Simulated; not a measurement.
The reference is AlP in the zinc blende structure (space group F-43m, No. 216; a = 5.5078 Å). Axes: x, y, z lie along the cube axes.

Level of theory: PBE, PAW, cutoff 420 eV, no spin-orbit coupling.

A first run, uniaxial strain ε_yy = −2.10 %, gives secant values C11 ≈ 130 GPa and C12 ≈ 66 GPa from its stress. A second run applies biaxial strain −2.27 %, plane normal [001], relaxed out of plane.

### Question
What does linear elasticity predict for −ε⊥/ε∥ in the second run, and what does the run give?

### Answer
Linear elasticity: 2 C12/C11 = 1.02. The run gives 0.95; any difference comes from nonlinear terms at these strains and numerical noise.

No phonon test of stability was made.
